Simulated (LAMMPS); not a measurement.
Consider a symmetric tilt boundary about [1-10] in Ni (fcc), boundary plane (332) in molecular dynamics.

Computed with classical MD, pair style eam, the elements' _smf7.eam files (smf7); code LAMMPS.

Σ11, energy 1.10 J/m² at 0 K; heated in steps, 60 ps sampled at each, free outer surfaces; steps at which the grains lost their order are left out.

```tsv
T (K)	disordered width (Å)	disordered share in the grains
864	0.2	0.00
1210	0.5	0.00
1382	0.8	0.00
1555	…	0.00
1676	…	0.00
```

Some entries are withheld; supply them.


- 1676, disordered width (Å): 1.8
- 1555, disordered width (Å): 1.5
